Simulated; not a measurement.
A 80-atom cell of O vacancy + O interstitial (second shell) in bixbyite In2O3, charge 0, off equilibrium (a step of a relaxation). The numbers are results of PBE, PAW (plane waves to 420 eV), not measurements. 2×2×2 Γ-centred k-points, no spin polarisation. The relaxation began from host sites, with small random moves.

```
80
Lattice="10.290 0.000 0.000 0.000 10.290 0.000 0.000 0.000 10.290" Properties=species:S:1:pos:R:3 pbc="T T T"
In    -0.019     2.689     4.725
In    -0.015     2.603     9.938
In    -0.017     7.704     0.380
In    -0.002     7.664     5.475
In     0.265    -0.101     7.785
In     0.356     5.165     2.634
In     2.638     0.302     5.082
In     2.603     2.566     2.523
In     2.617     2.642     7.754
In     2.591     4.810    -0.003
In     2.506     5.538     5.167
In     2.623     7.749     2.522
In     2.592     7.774     7.746
In     2.557     9.961    -0.010
In     4.806    -0.013     2.557
In     4.790     5.137     7.695
In     5.156     2.576     0.361
In     5.139     2.600     5.482
In     5.171     7.686     4.800
In     5.146     7.711     9.944
In     5.466     0.001     7.714
In     5.501     5.146     2.600
In     7.717     0.328     0.021
In     7.693     2.526     2.541
In     7.652     2.544     7.762
In     7.817     4.768     5.135
In     7.712     5.499     0.022
In     7.719     7.695     2.596
In     7.662     7.724     7.766
In     7.693     9.931     5.143
In     9.938     0.004     2.594
In     9.910     5.157     7.672
O      1.144     3.578     1.189
O      1.212     6.862     3.862
O      1.117     8.693     9.125
O      1.219     1.128     3.608
O      1.204     4.002     8.662
O      1.248     6.400     6.850
O      1.206     9.172     1.577
O      1.579     1.225     9.067
O      1.714     3.887     3.945
O      1.581     6.337     1.160
O      1.554     9.146     6.289
O      3.569     1.200     1.113
O      3.541     3.962     6.259
O      3.558     6.364     9.145
O      3.607     9.046     3.991
O      3.880     1.152     6.724
O      3.942     4.021     1.594
O      3.905     6.263     3.570
O      3.939     9.181     8.730
O      4.025     1.579     3.922
O      4.042     3.576     9.113
O      3.985     6.738     6.339
O      4.021     8.730     1.169
O      6.259     1.563     9.095
O      6.281     3.545     3.933
O      6.274     6.739     1.221
O      6.261     8.701     6.363
O      6.335     1.104     1.567
O      6.365     4.017     6.718
O      6.330     6.255     8.727
O      6.356     9.143     3.553
O      6.700     1.198     6.280
O      6.715     3.938     1.137
O      6.760     6.334     4.029
O      6.704     9.105     9.161
O      8.704     1.210     4.013
O      8.696     3.955     9.152
O      8.594     6.399     6.369
O      8.694     9.069     1.157
O      9.073     1.125     8.712
O      8.990     3.942     3.404
O      9.086     6.256     1.617
O      9.053     9.105     6.729
O      9.163     1.565     1.184
O      9.083     3.394     6.411
O      9.165     6.718     9.080
O      9.146     8.703     3.953
O     -0.008     5.124     5.141
```

Question: Which atoms (counted from 1) feel the largest forces, and how much energy is released by the end of this relaxation?

Answer: 
```csv
atom,Fx,Fy,Fz,size (eV/Å)
In1,-0.57,1.38,-0.42,1.55
O43,0.10,1.30,-0.06,1.30
In4,-0.39,-1.06,-0.15,1.14
O77,0.17,-1.06,0.25,1.10
In11,-0.94,-0.05,-0.28,0.99
```
Relaxation lowers the energy by 5.88 eV. The vacancy and the interstitial recombine on the way, so the run ends at the perfect crystal and not at a relaxed defect.
